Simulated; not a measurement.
# Re: response to strain

Take Re in the hcp (Mg type) structure (space group P6_3/mmc, No. 194; relaxed with 0.1 eV smearing) as the base.

Space group P6₃/mmc (No. 194); a = b = 2.752 Å, c = 4.440 Å, α = β = 90.00°, γ = 120.00°

```tsv
atom	site	symmetry	x	y	z
Re	2c	-6m2	0.3333	0.6667	0.2500
```

Strains are applied to the cell and any free atomic positions relax.

All numbers come from PBEsol (PAW, spin-orbit coupling left out).

Candidates:
(a) isotropic strain −1.00 %
(b) isotropic strain −1.50 %
(c) isotropic strain −2.00 %

Notes on the quantities. energy relative to the base: free energy F.

Question: Order them by energy relative to the base, highest first.

Answer: (c) isotropic strain −2.00 % (+68 meV/atom), (b) isotropic strain −1.50 % (+38 meV/atom), (a) isotropic strain −1.00 % (+17 meV/atom)

Whether these cells are dynamically stable was not tested. All final runs are without spin polarisation.
